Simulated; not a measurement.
N on the O site + O vacancy in monoclinic HfO2 (start: the O(1,3-fold) site; O(1,3-fold) 2.58 Å away; 96-site cell, 2×2×2 shifted sampling). All values below come from PBE, PAW (plane waves to 420 eV). Total energies of the localised charge states, counted from that of charge +1, and their image corrections (point charge with alignment); the host's valence-band maximum lies at 13.691 eV on the cells' energy zero and its gap is 4.04 eV.

```csv
charge,moment (μB),E − E(first) (eV),correction (eV)
+1,not spin-polarised,0.000,0.004
0,1.0,16.677,0.000
```

Q: Derive the (+1/0) transition level above the valence-band maximum. Do these two charges suffice to call it thermodynamic?

A: A level is the Fermi energy at which two charges have equal formation energy: ε(q/q′) = [E(q′) + corr(q′) − E(q) − corr(q)] / (q − q′) − E_VBM.
ε(+1/0) = [(16.677 + 0.000) − (0.000 + 0.004)] / 1 − 13.691 = 2.98 eV
The level lies inside the gap and holds to tenths of an eV in this cell. The two charges don't suffice to call it thermodynamic: charge −1, which puts a second electron into the vacancy's level, wasn't run. If its (0/−1) level lay below (+1/0), the neutral state would never be the most stable one. The geometries come from one start. Flagged in the runs: a host whose relaxation on this sampling wasn't shown to rest, a strain field that reaches the edge of the cell.
